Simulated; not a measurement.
**Be5Au (F-43m, No. 216)**

All values below come from rVV10 (plane waves, PAW).

Numerical settings: plane-wave cutoff 500 eV, scalar-relativistic PAW data made under PBE.

Cell (relaxed at this level):

```
AuBe5
1.0
    0.00000     3.06153     3.06153
    3.06153     0.00000     3.06153
    3.06153     3.06153     0.00000
Be Au
5 1
Direct
  0.25000   0.25000   0.25000
  0.62449   0.62449   0.62449
  0.12654   0.62449   0.62449
  0.62449   0.12654   0.62449
  0.62449   0.62449   0.12654
  0.00000   0.00000   0.00000
```

```
Item                                  Result
------------------------------  ------------
volume per atom                 9.57 Å³/atom
equilibrium lattice constant a       6.123 Å
```

Spin–orbit coupling is not included; it can shift volumes and moduli of such heavy elements.

Computed values are for the static lattice.

The program is an electronic-structure code.
